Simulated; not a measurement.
Base system: GaN in the zinc blende structure (space group F-43m, No. 216; a = 4.4981 Å).

Perturbation: a fraction x = 0.25 of the Ga sites is given to In, ordered in a cell of 8 atoms (starting symmetry Amm2) and fully relaxed.

The other end (x = 1) is InN in the zinc blende structure (space group F-43m, No. 216): 15.50 Å³/atom, gap zero; this end may not be an ambient phase.

Levels (PAW): PBEsol (420 eV, scalar-relativistic without spin-orbit coupling); PBEsol+SOC (420 eV, spin-orbit coupling included).

The geometry is relaxed with PBEsol.

* **PBEsol band gap**: 0.77 eV
* **PBEsol gap character**: direct at Γ
* **PBEsol valence-band top at Γ**: 0.00, -0.13, -0.19 eV
* **PBEsol pressure**: 0.01 GPa

With PBEsol+SOC at the same geometry, the band gap is still 0.77 eV; the gap character (in this cell's own zone, which can be folded) is still direct at Γ; the valence-band top at Γ (three highest Kramers pairs, from the VBM) becomes 0.00, -0.13, -0.20 eV (PBEsol: 0.00, -0.13, -0.19 eV); the pressure hardly moves (-0.04 GPa; PBEsol: 0.01 GPa).

Single points use the geometry relaxed with PBEsol. The spin-orbit shifts are approximate. Each cell is one ordered arrangement of few atoms, which overstates ordering effects compared with a random alloy. Stability against distortions was not tested. The runs without spin-orbit coupling are not spin-polarised. This is not the structure that GaN has at room temperature and ambient pressure. This is not the structure that InN has at room temperature and ambient pressure. A zero or small gap of InN can be the functional's error rather than a property of the material. Labels are those of the standard path for the cell's own space group.
